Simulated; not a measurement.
Consider SrO in the rock salt structure (space group Fm-3m, No. 225).

```
SrO
1.0
    0.00000     2.59746     2.59746
    2.59746     0.00000     2.59746
    2.59746     2.59746     0.00000
Sr O
1 1
Direct
  0.00000   0.00000   0.00000
  0.50000   0.50000   0.50000
```

Cartesian axes are those of the cell as printed.

Method: PBE (PAW, spin-orbit coupling left out).

The change: the cell is compressed by 0.50 % along z with no lateral relaxation; the atoms relax in the strained cell.

Problem. Predict the stress tensor and what it implies for the stiffness.

Solution. Stress of the strained cell less that of the base (GPa, compression positive):
```
   0.24    0.00    0.00
   0.00    0.24    0.00
   0.00    0.00    0.83
```

Then −Δσ_ii/ε with ε = -0.0050 gives relaxed-ion elastic constants: C33 ≈ 165 GPa.

Stability against distortions was not tested.
